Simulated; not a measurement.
Take SnS in the GeS type structure (space group Pnma, No. 62; a = 10.912 Å, b = 3.953 Å, c = 4.112 Å) as the base.

It is then changed as follows: O takes the place of S on all its sites; the structure is relaxed again.

Levels (PAW): PBEsol-D3(BJ) (420 eV, scalar-relativistic without spin-orbit coupling); PBEsol+SOC (420 eV, with spin-orbit coupling).

The geometry is relaxed with PBEsol-D3(BJ).

PBEsol-D3(BJ) lowest conduction level above the VBM at special points: Z 1.91 eV; T 1.98 eV; U 2.01 eV; Y 2.05 eV
PBEsol-D3(BJ) valence-band top at Γ: 0.00, -1.82, -2.24 eV
PBEsol-D3(BJ) gap character: indirect, Γ → Y–Γ (25 % along)

### Question
Predict the lowest conduction level above the VBM at special points, valence-band top at Γ and gap character from PBEsol+SOC.

### Answer
The lowest conduction level above the VBM at special points becomes Z 1.90 eV; T 1.96 eV; U 2.00 eV; Y 2.04 eV (PBEsol-D3(BJ): Z 1.91 eV; T 1.98 eV; U 2.01 eV; Y 2.05 eV); the valence-band top at Γ (three highest Kramers pairs, from the VBM) goes from 0.00, -1.82, -2.24 eV to 0.00, -1.82, -2.25 eV; the gap character remains indirect, Γ → Y–Γ (25 % along).

Single points use the geometry relaxed with PBEsol-D3(BJ). Differences between runs with and without spin-orbit coupling are approximate. Stability against distortions was not tested. As relaxed here, SnO is a hypothetical phase, not in the database extracts checked. SnO changed shape or symmetry markedly on relaxing and may have left the parent's structure type.
